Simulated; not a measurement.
# Si with two functionals, biaxial strain −1.51 %, plane normal [001], relaxed out of plane

The parent structure is Si in the diamond structure (space group Fd-3m, No. 227; a = 5.470 Å). Axes: x, y, z lie along the cube axes.

(Cell as relaxed with PBE.)

Levels (PAW, earlier PAW set): PBE (420 eV, scalar-relativistic without spin-orbit coupling); r2SCAN (500 eV, scalar-relativistic without spin-orbit coupling).

Each level relaxes its own structure.

| base | PBE | r2SCAN |
|---|---|---|
| volume per atom | 20.46 Å³ | 20.17 Å³ |
| lattice parameter a | 5.470 Å | 5.444 Å |
| band gap | 0.61 eV | 0.78 eV |

It is then changed as follows: biaxial strain −1.51 %, plane normal [001], relaxed out of plane (Cartesian); in-plane vectors clamped, the third vector and the atoms free.

```csv
quantity,PBE,r2SCAN
band gap,0.44 eV,…
shift of the gap caused by the change,-0.18 eV,…
"valence-band top at Γ (three highest levels, from the VBM)","0.00, 0.00, -0.19 eV",…
smallest direct gap,2.47 eV,…
```

Question: What does r2SCAN give?

Answer: 
- band gap, r2SCAN: 0.59 eV
- shift of the gap caused by the change, r2SCAN: -0.18 eV
- valence-band top at Γ (three highest levels, from the VBM), r2SCAN: 0.00, 0.00, -0.21 eV
- smallest direct gap, r2SCAN: 2.65 eV

PBE's band gap lies 0.15 eV below r2SCAN's; PBE's smallest direct gap lies 0.18 eV below r2SCAN's; the two agree on the shift of the gap caused by the change. Neither level is exact; r2SCAN is the comparison here, not a measurement.

Stability against distortions was not tested.
